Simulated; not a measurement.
## Effect of uniaxial strain ε_zz = +2.75 % on Bi2Se3

Base system: Bi₂Se₃ in the Bi2Te3 type structure (space group R-3m, No. 166; a = 4.1446 Å, c = 29.2658 Å (hexagonal axes)). Axes: x lies along a and z along c of the hexagonal cell.

One thing is altered: uniaxial strain ε_zz = +2.75 %, all other strain components held at zero, atoms relaxed at fixed cell.

Level of theory: r2SCAN+rVV10 (plane waves to 500 eV, PAW, no spin-orbit coupling). k-mesh 9×9×9 (Γ-centred); smearing 0.05 eV (Fermi–Dirac).

- Volume per atom = 29.82 Å³ (base 29.02 Å³)
- Space group = R-3m (No. 166) (base R-3m (No. 166))
- Shortest interatomic distance = 2.856 Å (base 2.853 Å)
- Energy relative to the base (free energy F) = +2.0 meV/atom
- Pressure (mean of the normal stresses, compression positive) = -0.53 GPa (base 0.00 GPa)
- Band gap = 0.77 eV (base 0.60 eV)
- Gap character = direct at Γ (base direct at Γ)
- Width of the top valence band = 1.07 eV (base 1.22 eV)
- Electron mass = 0.67 mₑ along z, 0.11 mₑ across (at Γ) (base 0.45 mₑ along c, 0.11 mₑ across (at Γ))
- Hole mass = 0.48 mₑ (at Γ) (base 0.38 mₑ along c, 0.24 mₑ across (at Γ))
- Valence-band top at Γ (three highest levels, from the VBM) = 0.00, -1.08, -1.08 eV (base 0.00, -1.23, -1.23 eV)
- Largest internal atomic displacement = 0.076 Å
- Stress (xx, yy, zz, yz, xz, xy; compression positive) = (-0.42, -0.42, -0.76, 0.00, 0.00, 0.00) GPa

Final structure:

```
CELL_PARAMETERS angstrom
      2.07230     1.19644    10.02353
     -2.07230     1.19644    10.02353
      0.00000    -2.39289    10.02353
ATOMIC_POSITIONS crystal
  Bi 0.39809 0.39809 0.39809
  Bi 0.60191 0.60191 0.60191
  Se 0.00000 0.00000 0.00000
  Se 0.21673 0.21673 0.21673
  Se 0.78327 0.78327 0.78327
```

Spin-orbit coupling, missing from these scalar runs, inverts the band edges at Γ in Bi2Se3 (a topological insulator), so the gaps, the masses and their change with strain hold only for the uninverted scalar bands, not for the real material. Masses are band curvatures over ±0.01 Å⁻¹ around the edge. Stability against distortions was not tested.

The program is a first-principles code.
